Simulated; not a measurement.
Band offsets of ZnO less AlN at a (10-10) junction, both in the wurtzite type on the lattice of AlN, plain interfaces, from a 7/3 superlattice relaxed at PBE. Every level ran on that geometry; hybrids on coarser meshes.

Methods: PBE (plane waves to 420 eV, PAW); r2SCAN (plane waves to 500 eV, PAW); HSE06 (plane waves to 420 eV, PAW). Geometries and values that name no level are of the first. Spin–orbit coupling is left out; PBE gaps are too small against experiment. Its k-point mesh 8×5×1, Fermi–Dirac width 0.01 eV. HSE06 ran on meshes of its own (6×4×4, 5×4×1); its edges and gaps are taken over the mesh and over extra points off it, mostly where PBE has its edges.

| level | valence offset (eV) | conduction offset (eV) | alignment |
|---|---|---|---|
| PBE | -0.06 | -3.36 | – |
| r2SCAN | -0.12 | -3.63 | type II |
| HSE06 edges, PBE line-up | … | … | … |
| HSE06 | … | … | – |

Problem. Fill in the missing entries.

Solution. 
- HSE06 edges, PBE line-up, valence offset (eV): -0.42
- HSE06 edges, PBE line-up, conduction offset (eV): -3.37
- HSE06 edges, PBE line-up, alignment: type II
- HSE06, valence offset (eV): -0.53
- HSE06, conduction offset (eV): -3.48

Against the last row, PBE's valence offset differs by +0.47 eV and its conduction offset by +0.12 eV (PBE less that row).
